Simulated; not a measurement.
The reference is CsPbCl$_{3}$ in the cubic perovskite structure (space group Pm-3m, No. 221; a = 5.736 Å). Axes: x, y, z lie along the cube axes.

The values are results of plane-wave PAW DFT at the PBE level (unnamed code 420 eV), no SOC, not measurements.

Base values:

| Item | Result |
|---|---|
| Band gap | 2.21 eV |
| Shortest interatomic distance | 2.868 Å |

Now apply this change: biaxial strain −2.00 %, plane normal [111], relaxed out of plane (Cartesian); in-plane vectors clamped, the third vector and the atoms free.

What happens to the band gap?

The band gap decreases by 0.105 eV, from 2.21 eV to 2.10 eV.

Estimate the effect on the out-of-plane strain.

The out-of-plane strain comes out as +2.63 %.

Estimate the effect on the shortest interatomic distance.

The shortest interatomic distance falls by 0.0124 Å (2.868 Å → 2.855 Å).

Spin-orbit coupling, missing from the scalar runs, can matter with Pb. Whether these cells are dynamically stable was not tested. Many cubic perovskites are stable only at high temperature; tilts and polar distortions were not tested. This is not the structure that CsPbCl3 has at room temperature and ambient pressure.
